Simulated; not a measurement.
A computed series for Ce: pressure series

The parent structure is Ce in the fcc (Cu type) structure (space group Fm-3m, No. 225; a = 4.732 Å).

Cell and atoms are relaxed at each pressure.

Levels (PAW, earlier PAW set): PBE (420 eV, without spin-orbit coupling); r2SCAN (500 eV, no SOC).

The base cell above is that of PBE; each level relaxes its own structures.

| case | lattice parameter a, PBE | lattice parameter a, r2SCAN |
|---|---|---|
| pressure −2 GPa | 482.5 pm | 474.6 pm |
| pressure −1 GPa | 477.5 pm | 470.2 pm |
| pressure 0.3 GPa | 472.0 pm | 465.4 pm |
| pressure 0.7 GPa | 470.4 pm | 464.1 pm |
| pressure 1.5 GPa | 467.5 pm | 461.5 pm |
| pressure 3 GPa | 462.8 pm | 457.3 pm |
| pressure 5 GPa | 457.2 pm | 452.3 pm |
| pressure 7.5 GPa | 451.3 pm | 447.0 pm |
| pressure 10 GPa | 446.2 pm | 442.5 pm |

PBE lies above r2SCAN in every row, by 3.8 pm to 7.9 pm. They put the cases in the same order.

Open 4f shells without U are poorly described, and the f state was not checked. Load acts through the strain it causes; cell and atoms are relaxed under it. Stability against distortions was not tested. Competing high-pressure phases were not computed. Seeded moments were not kept for the base. The final runs are not spin-polarised, so every row describes the dense, α-like state of fcc Ce. The larger γ phase, found at room temperature and ambient pressure, and its volume collapse to α under pressure are missing from this smooth series.
